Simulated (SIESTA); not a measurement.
Input and output of a self-consistent single point for VBr₂ (P-3m1, 3 atoms in the cell) (SIESTA).

Level of theory: GGA PBEsol, numerical atomic orbitals DZP, PseudoDojo PBEsol standard norm-conserving potentials (rewritten from UPF to PSML) in SIESTA.

The change in words: the bulk crystal; kgrid.MonkhorstPack: 7 7 1 → 14 14 7. Reference geometry (a single VBr₂ layer with vacuum above and below):
```
VBr2
1.0
    3.83503     0.00000     0.00000
   -1.91752     3.32123     0.00000
    0.00000     0.00000    16.94079
V Br
1 2
Direct
  0.00000   0.00000   0.50000
  0.33333   0.66667   0.58680
  0.66667   0.33333   0.41320
```
Moments meant for the start (each program seeds them in its own way; μB, in the order of the atoms V Br Br): 2.0 0.0 0.0.

Reference input (self-consistent single point, DFT, GGA PBEsol, numerical atomic orbitals DZP, PseudoDojo PBEsol standard norm-conserving potentials (rewritten from UPF to PSML)): XC.functional = GGA; XC.authors = PBEsol; potentials = PseudoDojo PBEsol standard; PAO.BasisSize = DZP; PAO.EnergyShift = 0.01 Ry; MeshCutoff = 300 Ry; kgrid.MonkhorstPack = 7 7 1; OccupationFunction = FD; ElectronicTemperature = 50 meV; Spin = polarized; DM.InitSpin = [1 +2.00, 2 +0.00, 3 +0.00]; MaxSCFIterations = 150. This run's input differs from it in these lines:

```diff
@@ -14,3 +14,3 @@
     -1.917515000    3.321234000    0.000000000
-     0.000000000    0.000000000   16.940786000
+     0.000000000    0.000000000    6.432089000
 %endblock LatticeVectors
@@ -18,5 +18,5 @@
 %block AtomicCoordinatesAndAtomicSpecies
-     0.000000000    0.000000000    8.470393000  1
-    -0.000001584    2.214157107    9.940785462  2
-     1.917517584    1.107076893    7.000000538  2
+     0.000000000    0.000000000    0.000000000  1
+    -0.000001584    2.214157107    1.470375545  2
+     1.917517584    1.107076893    4.961713455  2
 %endblock AtomicCoordinatesAndAtomicSpecies
@@ -29,5 +29,5 @@
 %block kgrid.MonkhorstPack
-    7   0   0  0.0
-    0   7   0  0.0
-    0   0   1  0.0
+   14   0   0  0.0
+    0  14   0  0.0
+    0   0   7  0.0
 %endblock kgrid.MonkhorstPack
```

The program printed (abridged):

```
        iscf     Eharris(eV)        E_KS(eV)     FreeEng(eV)     dDmax    Ef(eV) dHmax(eV)
   scf:    1    -2865.380780    -2861.764502    -2861.766978  0.776650 -2.369613  3.228072
     spin moment: {S} , |S| = {        0.0        0.0    2.99180 }     2.99180
   scf:    2    -2861.962433    -2861.868465    -2861.869312  0.032612 -2.525645  2.322010
     spin moment: {S} , |S| = {        0.0        0.0    2.99845 }     2.99845
   scf:    3    -2862.071020    -2861.988858    -2861.989005  0.077002 -2.924724  0.487733
     spin moment: {S} , |S| = {        0.0        0.0    3.00000 }     3.00000
   [... lines left out ...]
     spin moment: {S} , |S| = {        0.0        0.0    3.00000 }     3.00000
   scf:    8    -2862.027505    -2862.027502    -2862.027513  0.000543 -3.164643  0.003516
     spin moment: {S} , |S| = {        0.0        0.0    3.00000 }     3.00000
   scf:    9    -2862.027519    -2862.027510    -2862.027521  0.000787 -3.165493  0.001533
     spin moment: {S} , |S| = {        0.0        0.0    3.00000 }     3.00000
   scf:   10    -2862.027510    -2862.027510    -2862.027521  0.000017 -3.165689  0.000774
     spin moment: {S} , |S| = {        0.0        0.0    3.00000 }     3.00000
SCF Convergence by DM+H criterion
max |DM_out - DM_in|         :     0.0000170530
max |H_out - H_in|      (eV) :     0.0007744445
SCF cycle converged after 10 iterations

Using DM_out to compute the final energy and forces

siesta: E_KS(eV) =            -2862.0275

siesta: E_KS - E_eggbox =     -2862.0275

siesta: Atomic forces (eV/Ang):
     1    0.000000    0.000000   -0.000000
     2   -0.000215    0.000124   -0.351914
     3    0.000215   -0.000124    0.351914
   Tot    0.000000   -0.000000    0.000000
   Max    0.351914
   Res    0.165894    sqrt( Sum f_i^2 / 3N )
   Max    0.351914    constrained

Stress tensor Voigt[x,y,z,yz,xz,xy] (kbar):       48.41       48.45       48.54       -0.01        0.01        0.04
(Free)E + p*V (eV/cell)    -2864.5058
Target enthalpy (eV/cell)    -2862.0275

   [... lines left out ...]
siesta: FreeEng =     -2862.027521
siesta: Cell volume =         81.925745 Ang**3
siesta:         -48.46639809        -56.47931982  kBar
   [... lines left out ...]
   3  3.515   0.857   0.052   0.803   0.928   0.803   0.041  -0.032   0.041
              0.003   0.005   0.004   0.005   0.003

mulliken: Qtot =       12.000

Mulliken Atomic Populations:
Atom #   charge [q] valence [e]      Sz [e]  Species
     1    -0.069025   13.069025    3.129504  V
     2     0.034513    6.965487   -0.064752  Br
     3     0.034513    6.965487   -0.064752  Br
 Total     0.000000                3.000000
```

The run converged in 10 iterations. Against the reference run of the single layer the free energy drops by 55.6 meV/atom, the largest force goes from 0.553 to 0.352 eV/Å, the gap on the mesh goes from 1.130 to 0.955 eV and the size of the net moment stays at 1.00 μB/atom.

The starting cell comes from a database of computed structures (which also holds hypothetical and non-ambient phases and stackings), without a prior relaxation at this level. Its lattice was rescaled by up to half a per cent. With one magnetic atom in the cell only a parallel order is possible. Values carry the incompleteness of an atom-centred basis: the energy drop from layer to bulk includes basis-set superposition between the layers, and PBEsol has no term for long-range dispersion. With a pressure of about -5 GPa the cell is away from its equilibrium volume at this level.

Cost on one core of a shared machine: roughly 40 s.
